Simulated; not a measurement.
Relaxation of the outer planes of the (0001) surface of hcp Co, ferromagnetic in its 1x1 cell, outermost plane spacing 2.02 Å in the ideal cut.

The numbers are results of PBE (plane waves to 420 eV, PAW), not measurements.

Set-up: 10 atoms, 18.1 Å thick at the start; mesh 17x17x1; 0.1 eV smearing; dipole correction on; all atoms relaxed; symmetry of the start imposed; spin-polarised, no spin-orbit, no U.

```csv
plane,atoms,bulk spacing to the next (Å),relaxed spacing (Å),change (%),rumpling (Å)
1,Co,2.016,?,?,0.00
2,Co,2.016,2.046,1.4,0.00
```

Task: Complete the blanks.

Result: 
- 1, relaxed spacing (Å): 1.959
- 1, change (%): -2.8
